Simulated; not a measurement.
cubic perovskite SrTiO3, (001) cell, strained to BaTiO3 (untilted and non-polar, as the cell's symmetry holds it, where a distortion can lie lower; held in plane at the lattice of BaTiO3): strain +2.10 and +2.10 % in plane, -1.23 % along the normal after relaxing.

```xyz
5
Lattice="4.0193 0.0000 0.0000 0.0000 4.0193 0.0000 0.0000 0.0000 3.8880" Properties=species:S:1:pos:R:3 pbc="T T T"
Sr     0.0000     0.0000     0.0000
O      2.0096     2.0096     0.0000
Ti     2.0096     2.0096     1.9440
O      2.0096     0.0000     1.9440
O      0.0000     2.0096     1.9440
```

Levels used, each named beside its values: PBE (plane waves to 420 eV, PAW); r2SCAN (plane waves to 500 eV, PAW); PBE with spin-orbit coupling (plane waves to 420 eV, PAW); HSE06 (plane waves to 420 eV, PAW); HSE06 with spin-orbit coupling (plane waves to 420 eV, PAW). Geometries and values that name no level are of the first. Values not marked SOC have no spin–orbit coupling; the runs are not spin-polarised; PBE gaps are too small against experiment. Its k-point mesh 8×8×8, Fermi–Dirac width 0.01 eV. HSE06 ran on meshes of its own (5×5×5, 4×4×4); its edges and gaps are taken over the mesh and over extra points off it, mostly where PBE has its edges.

All levels ran on one geometry.

```tsv
level	mesh	gap (eV)	valence edge over the mean potential (eV)	conduction edge (eV)
PBE	8×8×8	1.74	5.58	7.31
r2SCAN	8×8×8	2.09	5.25	7.34
HSE06	5×5×5	?	?	?
PBE+SOC	8×8×8	1.73	5.58	7.31
HSE06+SOC	4×4×4	?	?	?
```

Task: Complete the blanks.

Result: 
- HSE06, gap (eV): 3.17
- HSE06, valence edge over the mean potential (eV): 4.56
- HSE06, conduction edge (eV): 7.72
- HSE06+SOC, gap (eV): 3.14
- HSE06+SOC, valence edge over the mean potential (eV): 4.57
- HSE06+SOC, conduction edge (eV): 7.71
